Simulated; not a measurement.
## GaN: As on a N site, symmetric start

The parent structure is an 8-atom supercell of GaN in the wurtzite structure (space group P6_3mc, No. 186; a = 3.219 Å, c = 5.244 Å) at its relaxed geometry.

It is then changed as follows: a neutral As on a N site, symmetric start, atoms relaxed at fixed cell.

Computed with PBE (PAW; 420 eV plane waves; no SOC), earlier PAW set. k-mesh 5×7×5 (Γ-centred); smearing 0.01 eV (Fermi–Dirac).

| quantity | base | changed | shift |
|---|---|---|---|
| pressure | 0.0 GPa | 36.4 GPa | +36.4 GPa |
| energy gained by relaxation | – | 3.79 eV | – |
| largest displacement of a host atom from its site in the perfect cell | – | 0.44 Å | – |
| shift of the substituted atom off its lattice site | – | 0.16 Å | – |

Final structure:

```
CELL_PARAMETERS angstrom
      4.82792    -2.78740     0.00000
      1.60931     2.78740     0.00000
      0.00000     0.00000     5.24355
ATOMIC_POSITIONS crystal
  Ga 0.16230 0.50000 0.07396
  Ga 0.66717 0.00000 0.97997
  Ga 0.79389 0.50000 0.47448
  Ga 0.37678 0.00000 0.47501
  As 0.15869 0.50000 0.64361
  N  0.67894 0.00000 0.61970
  N  0.81444 0.50000 0.11418
  N  0.34779 0.00000 0.11989
```

Displacements are measured after taking out the median shift of the host atoms, since the origin along the polar axis is arbitrary. The cell is small, so the values are those of an ordered compound at a high defect concentration; dilute-limit values will differ. The mesh was chosen for an insulator and is coarse for the gapless case. The defect started on the symmetric site and kept its symmetry, so it may sit on a saddle. Starting moments died away for As on a N site, as expected when As replaces N, which has the same number of valence electrons. The defect cell is spin-polarised and ends with 0.0 μB.
